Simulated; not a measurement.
Results of PBE (PAW) for ZrSiO₄ (I4₁/amd, No. 141).

Numerical settings: plane-wave cutoff 520 eV, 8×8×8 k mesh, scalar-relativistic PAW data made under PBE.

Computed at the level's own relaxed cell.

Hill averages of the elastic tensor: K = 203.8 GPa, G = 96.9 GPa. Volume 11.192 Å³/atom, mean atomic mass 30.551 u.

Work out the density, the sound velocities of a polycrystal and the elastic Debye temperature at this level.

ρ = 1.66054 × 30.551/11.192 = 4.533 g/cm³. v_l = √[(K + 4G/3)/ρ] = 8.571 km/s and v_t = √(G/ρ) = 4.623 km/s. The mean follows from 3/v_m³ = 1/v_l³ + 2/v_t³: v_m = 5.160 km/s. Θ_D = (ħ/k_B) v_m (6π²/V)^(1/3) = 76.38 K Å s/km × 5.160 × 1.7425 Å⁻¹ = 687 K, counting all atoms of the cell.
